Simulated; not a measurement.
B on the Si site + 1 H in alpha quartz. Computed with PBE, PAW (plane waves to 420 eV).

Input:

Input:
```yaml
crystal:
  lattice:
    - [10.04225486, 0.0, 0.0]
    - [-5.02112744, 8.69684782, 0.0]
    - [0.0, 0.0, 11.01902412]
  atoms:
    - { symbol: B, position: [0.0403620598, 0.3013962626, 0.1416063128] }
    - { symbol: Si, position: [0.2391281821, 0.0042726114, 0.3325002854] }
    - { symbol: Si, position: [0.2618801895, 0.2710047914, 0.0003020509] }
    - { symbol: O, position: [0.0760348648, 0.3848263314, 0.2484578363] }
    - { symbol: O, position: [0.1332184283, 0.2436522722, 0.1020713621] }
    - { symbol: O, position: [0.2040945955, 0.1253071281, 0.4026175977] }
    - { symbol: O, position: [0.2786701416, 0.414200659, 0.4268359244] }
    - { symbol: O, position: [0.3751323713, 0.0873040709, 0.2325204076] }
    - { symbol: O, position: [0.4187329728, 0.2945735088, 0.0638077958] }
    - { symbol: Si, position: [-0.0052175764, 0.2420276436, 0.6683205995] }
    - { symbol: Si, position: [0.2354181287, 0.0049541066, 0.836201254] }
    - { symbol: Si, position: [0.2561297075, 0.2644340823, 0.5000288562] }
    - { symbol: O, position: [0.074218938, 0.3739391968, 0.7726555496] }
    - { symbol: O, position: [0.1228168551, 0.2127413452, 0.6026310297] }
    - { symbol: O, position: [0.1989345755, 0.1258894939, 0.9064755645] }
    - { symbol: O, position: [0.3035602891, 0.4267772001, 0.9256097623] }
    - { symbol: O, position: [0.3668427598, 0.0879849997, 0.7321333902] }
    - { symbol: O, position: [0.4164774092, 0.3024130074, 0.5660577443] }
    - { symbol: Si, position: [0.0009624394, 0.74503439, 0.1661545407] }
    - { symbol: Si, position: [0.2305367436, 0.4997270193, 0.3248748422] }
    - { symbol: Si, position: [0.2636840949, 0.7670675556, 0.0015313628] }
    - { symbol: O, position: [0.0777108673, 0.8869405851, 0.2638439064] }
    - { symbol: O, position: [0.1326264742, 0.7167511569, 0.1066679255] }
    - { symbol: O, position: [0.1986859384, 0.623431737, 0.3961742327] }
    - { symbol: O, position: [0.2890928119, 0.9165816088, 0.4298468004] }
    - { symbol: O, position: [0.3720296061, 0.584173483, 0.2290075205] }
    - { symbol: O, position: [0.4240142198, 0.7999571432, 0.0639483484] }
    - { symbol: Si, position: [0.002371762, 0.7411435055, 0.668815206] }
    - { symbol: Si, position: [0.2355767731, 0.5036087192, 0.8323886537] }
    - { symbol: Si, position: [0.2600701469, 0.7602545847, 0.4968027762] }
    - { symbol: O, position: [0.0783323399, 0.8763861267, 0.7705593756] }
    - { symbol: O, position: [0.1322936462, 0.7136223256, 0.6039422594] }
    - { symbol: O, position: [0.2045909414, 0.6274269634, 0.903608204] }
    - { symbol: O, position: [0.2935437242, 0.9236809356, 0.9345199232] }
    - { symbol: O, position: [0.3615863333, 0.5861561236, 0.7255333317] }
    - { symbol: O, position: [0.4230201355, 0.7945282583, 0.5558826655] }
    - { symbol: Si, position: [0.5025003686, 0.2449261749, 0.1662193366] }
    - { symbol: Si, position: [0.7367061975, -0.0039119659, 0.3389827136] }
    - { symbol: Si, position: [0.7687291698, 0.2642249786, 0.0051802169] }
    - { symbol: O, position: [0.5804539264, 0.381305383, 0.267055083] }
    - { symbol: O, position: [0.6328204664, 0.2148335741, 0.1058787237] }
    - { symbol: O, position: [0.714617617, 0.1349292675, 0.3914367751] }
    - { symbol: O, position: [0.7897187895, 0.4238369502, 0.4359218835] }
    - { symbol: O, position: [0.8769109331, 0.0595411979, 0.2393976532] }
    - { symbol: O, position: [0.9272774796, 0.2949584013, 0.0675042371] }
    - { symbol: Si, position: [0.4966709576, 0.2423523317, 0.6642770282] }
    - { symbol: Si, position: [0.7348058051, 0.0005141952, 0.8334761193] }
    - { symbol: Si, position: [0.7574412978, 0.2632406174, 0.4973109843] }
    - { symbol: O, position: [0.5864469897, 0.3736406469, 0.7666457916] }
    - { symbol: O, position: [0.6148385616, 0.2025571021, 0.593195305] }
    - { symbol: O, position: [0.7084864486, 0.1269608907, 0.9046291776] }
    - { symbol: O, position: [0.7983842739, 0.420611945, 0.9368950465] }
    - { symbol: O, position: [0.8681565167, 0.0818858065, 0.7308011912] }
    - { symbol: O, position: [0.9132783048, 0.2969313882, 0.5680096542] }
    - { symbol: Si, position: [0.5011866376, 0.7434410839, 0.167258497] }
    - { symbol: Si, position: [0.7379394738, 0.5060585199, 0.3340410078] }
    - { symbol: Si, position: [0.759207563, 0.75993903, -0.0010528574] }
    - { symbol: O, position: [0.5767675008, 0.8743890211, 0.2724676769] }
    - { symbol: O, position: [0.6291582576, 0.7117472951, 0.1041464172] }
    - { symbol: O, position: [0.7045926058, 0.6315817685, 0.3998396425] }
    - { symbol: O, position: [0.7816105825, 0.9192147845, 0.4503106864] }
    - { symbol: O, position: [0.8753079507, 0.5894627946, 0.2344591356] }
    - { symbol: O, position: [0.9203703543, 0.794671528, 0.0614097044] }
    - { symbol: Si, position: [0.4970106605, 0.7422953256, 0.6650034407] }
    - { symbol: Si, position: [0.742238129, 0.4992227807, 0.8350632168] }
    - { symbol: Si, position: [0.7568651384, 0.7593201932, 0.5073078021] }
    - { symbol: O, position: [0.574650625, 0.878112424, 0.7665965929] }
    - { symbol: O, position: [0.6238720161, 0.7021554535, 0.6108474414] }
    - { symbol: O, position: [0.7041658845, 0.6211857807, 0.9010056822] }
    - { symbol: O, position: [0.7881410018, 0.9142261779, 0.9298451427] }
    - { symbol: O, position: [0.8783002347, 0.5824074886, 0.7345987468] }
    - { symbol: O, position: [0.9180236789, 0.7904642819, 0.566522307] }
    - { symbol: H, position: [-0.048656876, 0.0255427049, 0.2511794889] }
  host:
    repeats: [2, 2, 2]
    atoms:
      - { symbol: Si, position: [0.0, 0.4766082, 0.3333333] }
      - { symbol: Si, position: [0.4766082, 0.0, 0.6666667] }
      - { symbol: Si, position: [0.5233918, 0.5233918, 0.0] }
      - { symbol: O, position: [0.1588963, 0.744403, 0.5386261] }
      - { symbol: O, position: [0.255597, 0.4144933, 0.2052928] }
      - { symbol: O, position: [0.4144933, 0.255597, 0.7947072] }
      - { symbol: O, position: [0.5855067, 0.8411037, 0.8719594] }
      - { symbol: O, position: [0.744403, 0.1588963, 0.4613739] }
      - { symbol: O, position: [0.8411037, 0.5855067, 0.1280406] }
basis:
  ecutwfc: 420
  ecutrho_ratio: 4
  xc_grid: 2
kpoints:
  mp_grid: { grid: [2, 2, 2] }
hamiltonian:
  xc: pbe
  dispersion: none
  pseudopotentials: { kind: paw }
scf:
  n_extra_bands: 15
  occupations: { method: fermi_dirac, width: 0.01 }
checkpoint:
  read: qp0m0.run
  write: qp0m0.mesh.run
  write_every: 1000
  write_wavefunctions: false
output:
  forces: true
  eigenvalues: true
  eigenstates:
    kpoints:
      - [0.0, 0.0, 0.0]
    e_range: [-6.7, 6.7]
    localisation: true
```

Program output, shortened and rounded:

```
WARN dft: RAYON_NUM_THREADS=4 ignored (pool sized by the plan → 4); use --threads N
Pseudopotentials: kind: paw
Pseudopotential: B, paw, valence charge 3
Pseudopotential: Si, paw, valence charge 4
Pseudopotential: O, paw, valence charge 6
Pseudopotential: H, paw, valence charge 1
Functional definition: PBE
Crystal: 73 atoms, lattice volume = 962.357 Å³
Basis set: ecut = 420 eV, 18793 PW (Γ), exchange–correlation on 144×144×150 points (8 copies of the dense FFT grid, shifted against one another)
Bands: 207, of which v1, the nominal top of the filled ones, is band 192 counted from 1 (191 counted from 0)
Symmetry: 1 space group operations
Space group: P1 (ITA 1), of the structure as read, at distance tolerance 9.9e-5 Å
k-points: 8
Initial density: read from a saved state, or passed on in memory by an earlier SCF of this step, an earlier step, the calling program or the single point that …
Stability of the state it starts from, as read at its close in the unpolarized treatment …
Initial wavefunctions: pseudopotential atomic-orbital guess
Eigensolver: davidson
Functional: x = pbe(κ = 0.804, μ = 0.219515), c = pbe(β = 0.066725)
iter 1 solved again at ethr=8.79e-7 eV; its pass at ethr=3.10e-3 eV (dr2=3.37e-3 eV) is discarded
SCF iter   1: F=—  HF=-42112.236220 eV  |F-HF|=—  |Δ(HF+E_count)|=         —  Δρ=3.95e-6  dr2=1.46e-7  ethr=8.79e-7  ⟨swp⟩=5.9  Hψ=13946  notcnv=0  defer=1
all-band conjugate gradients solve this SCF's bands
preconditioner: auto → Resta (q_TF=auto, 2.341 Å⁻¹)
SCF iter   2: F=—  HF=-42112.235152 eV  |F-HF|=—  |Δ(HF+E_count)|=   1.07e-3  Δρ=3.42e-6  dr2=9.21e-8  ethr=2.60e-11  ⟨swp⟩=7.6  Hψ=11607  notcnv=0
SCF iter   3: F=-42112.235152 eV  HF=-42112.235152 eV  |F-HF|=1.14e-8  |Δ(HF+E_count)|=   1.88e-8  Δρ=1.62e-6  dr2=2.43e-8  ethr=2.40e-11  ⟨swp⟩=2.2  Hψ=5963  notcnv=0
SCF 1 converged in 3 iterations: F = -42112.235152 eV  dr2 = 2.43e-8
NSCF: frozen V_eff on 1 k-points
SCF converged after 3 iterations
Free energy (F): -42112.235152 eV
Harris-Foulkes:  -42112.235152 eV  (|F-HF|=1.14e-8)
Internal energy: -42112.235152 eV  (E = F + TS)
E sigma→0 (E₀):  -42112.235152 eV
Fermi energy:    4.848502 eV
--- Per-component energies (eV) ---
  E_band       = -1865.048916
  E_kinetic    = 9645.606324
  E_local      = -24554.125602  (includes V_loc(G=0)·N_el)
  E_nonlocal   = 2865.278499
  E_hartree    = 8845.360991
  E_xc         = -4876.256235
  E_vxc        = -5677.548490  (∫ρ·V_xc dr)
  E_paw        = -19512.496177  (= ΣΔE_a)
  E_vpaw       = -1835.091482  (= ΣTr[D̂ρ^β])
  E_aug_tail   = 0.123328  (compensation charges beyond the density's cutoff)
  E_ewald      = -14525.726280
  E_smearing   = -0.000000  (= −TS)
  E_closure    = 0.000000  (closes the sum)
  Σ components = -42112.235152   (vs F -42112.235152, Δ=0.00e0)
  [band-id]    e_kinetic+e_local+e_nonlocal+2·e_hartree+e_vxc+e_vpaw+e_augmentation_tail = -1865.035440   (vs E_band -1865.048916, Δ=1.35e-2)
--- Forces (eV/Å), atoms counted from 1 ---
  atom   1  B      0.01032840    -0.00093555    -0.00058406
  atom   2  Si    -0.00618768     0.00052557    -0.00167491
  atom   3  Si    -0.00194427    -0.00107394    -0.00041438
  atom   4  O     -0.00096680     0.00138063     0.00210151
  atom   5  O     -0.00211548     0.00213225    -0.00104062
  atom   6  O     -0.00048290    -0.00054307    -0.00011566
  atom   7  O     -0.00015581     0.00071261    -0.00021272
  atom   8  O      0.00004322     0.00076188     0.00021067
  atom   9  O      0.00127625    -0.00019891     0.00077194
  atom  10  Si     0.00036676    -0.00106509     0.00102820
  atom  11  Si    -0.00100531     0.00089731    -0.00076062
  atom  12  Si     0.00011826     0.00009116     0.00180916
  atom  13  O     -0.00035827     0.00050319     0.00011965
  atom  14  O      0.00013021    -0.00026156     0.00019266
  atom  15  O      0.00039466    -0.00048274    -0.00023403
  atom  16  O      0.00083267    -0.00008170     0.00008767
  atom  17  O      0.00018082    -0.00003558    -0.00053435
  atom  18  O     -0.00003593     0.00104460    -0.00027934
  atom  19  Si    -0.00300196     0.00351644     0.00097594
  atom  20  Si     0.00137998    -0.00190281     0.00264940
  atom  21  Si    -0.00049987    -0.00011328    -0.00295488
  atom  22  O      0.00142861     0.00112414     0.00021494
  atom  23  O      0.00101073    -0.00117070    -0.00011515
  atom  24  O     -0.00032868     0.00027517    -0.00041773
  atom  25  O      0.00130383    -0.00107357    -0.00009130
  atom  26  O     -0.00097764    -0.00041146     0.00030375
  atom  27  O      0.00003853    -0.00003140     0.00022902
  atom  28  Si     0.00007867    -0.00013233     0.00157752
  atom  29  Si    -0.00154211     0.00029925    -0.00067106
  atom  30  Si    -0.00065948     0.00057011     0.00253640
  atom  31  O      0.00022163    -0.00066164    -0.00047707
  atom  32  O      0.00077212     0.00011523    -0.00099095
  atom  33  O      0.00021709    -0.00033554    -0.00024257
  atom  34  O      0.00026194    -0.00017821     0.00066510
  atom  35  O      0.00036124     0.00022484    -0.00093369
  atom  36  O     -0.00082873    -0.00057242    -0.00009946
  atom  37  Si    -0.00238903     0.00002457     0.00053236
  atom  38  Si     0.00566196    -0.00116043     0.00385566
  atom  39  Si    -0.00081350     0.00002696    -0.00301430
  atom  40  O     -0.00000732     0.00034516     0.00036481
  atom  41  O      0.00067890     0.00022814    -0.00012821
  atom  42  O     -0.00064151     0.00043348     0.00001926
  atom  43  O      0.00097365    -0.00018204     0.00003360
  atom  44  O      0.00508542    -0.00247794     0.00019278
  atom  45  O     -0.00273169    -0.00139077    -0.00125000
  atom  46  Si     0.00093459    -0.00154682     0.00102478
  atom  47  Si    -0.00012762     0.00125107    -0.00053177
  atom  48  Si     0.00055724     0.00118216     0.00195007
  atom  49  O      0.00057170     0.00062514     0.00014218
  atom  50  O     -0.00070574    -0.00032682    -0.00011680
  atom  51  O      0.00022892    -0.00039524    -0.00057416
  atom  52  O     -0.00084703    -0.00019254    -0.00044390
  atom  53  O      0.00031516     0.00073696    -0.00020861
  atom  54  O     -0.00025798     0.00001891    -0.00062069
  atom  55  Si     0.00005448    -0.00002793    -0.00129646
  atom  56  Si    -0.00031446     0.00013361     0.00183830
  atom  57  Si     0.00141918    -0.00067784    -0.00226300
  atom  58  O     -0.00034794    -0.00039073    -0.00059408
  atom  59  O     -0.00078060    -0.00000384     0.00078534
  atom  60  O      0.00030633    -0.00045801    -0.00091148
  atom  61  O     -0.00046501     0.00059369    -0.00086127
  atom  62  O     -0.00061861    -0.00047368     0.00056875
  atom  63  O     -0.00009537     0.00051390     0.00099968
  atom  64  Si    -0.00055069     0.00081744     0.00081430
  atom  65  Si     0.00066883    -0.00135631    -0.00161171
  atom  66  Si     0.00005100     0.00127102     0.00171401
  atom  67  O     -0.00082162    -0.00128134    -0.00069009
  atom  68  O      0.00049862    -0.00046582    -0.00054180
  atom  69  O     -0.00077270     0.00113371     0.00067047
  atom  70  O     -0.00049590    -0.00062984    -0.00030460
  atom  71  O      0.00067052    -0.00032194    -0.00065658
  atom  72  O     -0.00045462     0.00007624    -0.00100777
  atom  73  H     -0.00406408     0.00139703    -0.00051736
  max |Σ_I F_I| component: 3.78e-5 eV/Å
--- Band table (eV; the first three rows and the last of 8) ---
  k-point 0: bands = [bands 181 to 202 of 207] ["1.6162", "1.6583", "1.6851", "1.7007", "1.7105", "1.7468", "1.7589", "1.8298", "1.8497", "1.9151", "1.9325", "2.0899", "7.5902", "9.4163", "9.4613", "9.5482", "9.7745", "9.7842", "9.8816", "10.2766", "10.3113", "10.3815"]
  k-point 1: bands = [bands 181 to 202 of 207] ["1.5770", "1.5951", "1.6487", "1.6874", "1.7573", "1.7837", "1.8010", "1.8195", "1.8264", "1.8528", "1.8738", "2.0883", "8.1316", "8.1878", "9.6002", "9.9140", "9.9890", "9.9969", "10.0195", "10.0645", "10.1342", "10.3419"]
  k-point 2: bands = [bands 181 to 202 of 207] ["1.5808", "1.6251", "1.6415", "1.6801", "1.6873", "1.7029", "1.7229", "1.7454", "1.7822", "1.8694", "1.8999", "2.0796", "8.3673", "8.4796", "9.6315", "9.6495", "9.6560", "9.7850", "9.8204", "9.9203", "10.0927", "10.2259"]
  k-point 7: bands = [bands 181 to 202 of 207] ["1.5300", "1.5697", "1.5925", "1.6219", "1.7331", "1.7713", "1.7850", "1.8201", "1.8528", "1.8767", "1.9000", "2.0562", "8.7576", "8.8425", "8.8942", "8.9691", "9.5416", "9.7894", "9.8782", "9.8971", "9.9515", "10.6566"]
```
